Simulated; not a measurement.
**Response to strain in CsPbBr3**

Base system: CsPbBr$_{3}$ in the cubic perovskite structure (space group Pm-3m, No. 221).

```
CELL_PARAMETERS angstrom
      5.77022     0.00000     0.00000
      0.00000     5.77022     0.00000
      0.00000     0.00000     5.77022
ATOMIC_POSITIONS crystal
  Cs 0.00000 0.00000 0.00000
  Pb 0.50000 0.50000 0.50000
  Br 0.50000 0.00000 0.50000
  Br 0.00000 0.50000 0.50000
  Br 0.50000 0.50000 0.00000
```

Cartesian axes are those of the cell as printed.

Strains are applied to the cell and any free atomic positions relax; under biaxial strain the out-of-plane vector relaxes too.

Calculations: LDA (PAW; 420 eV plane waves; without spin-orbit coupling).

| biaxial strain, plane normal [111], relaxed out of plane (%) | out-of-plane strain (%) |
|---|---|
| 0 | 0.00 |
| 0.5 | -0.75 |
| 1 | -1.51 |
| 1.5 | -2.26 |
| 2 | ? |
| 2.5 | -3.66 |

Fit ε⊥ = −νε + γε² (strains in %) to the rows shown and predict the withheld row.

Least squares on the printed values gives ν = 1.55 (the biaxial Poisson response) and γ = 0.032 (largest residual 0.01 %); this predicts -2.96 %, and the run gives -2.95 %, in agreement.

No phonon test of stability was made. Many cubic perovskites are stable only at high temperature; tilts and polar distortions were not tested. This is not the structure that CsPbBr3 has at room temperature and ambient pressure.
